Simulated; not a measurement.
Base system: ZnSiP2 in the chalcopyrite structure (space group I-42d, No. 122; a = 5.3064 Å, c = 10.3798 Å). Axes: x, y, z lie along a, b, c of the conventional cell.

Calculations: LDA, without spin-orbit coupling.

It is then changed as follows: the cell is compressed by 3.00 % along x with no lateral relaxation; the atoms relax in the strained cell.

### Question
Predict the stress tensor and what it implies for the stiffness.

### Answer
Stress of the strained cell less that of the base (GPa, compression positive):
```
   4.73    0.00    0.00
   0.00    2.31    0.00
   0.00    0.00    2.43
```

Then −Δσ_ii/ε with ε = -0.0300 gives secant stiffness values (nonlinear terms included at this strain): C11 ≈ 158 GPa, C12 ≈ 77 GPa and C13 ≈ 81 GPa.

As a check, the harmonic strain energy −½ V₀ Δσ:ε is 8.1 meV/atom; the computed energy rise is 8.0 meV/atom.

Stability against distortions was not tested.
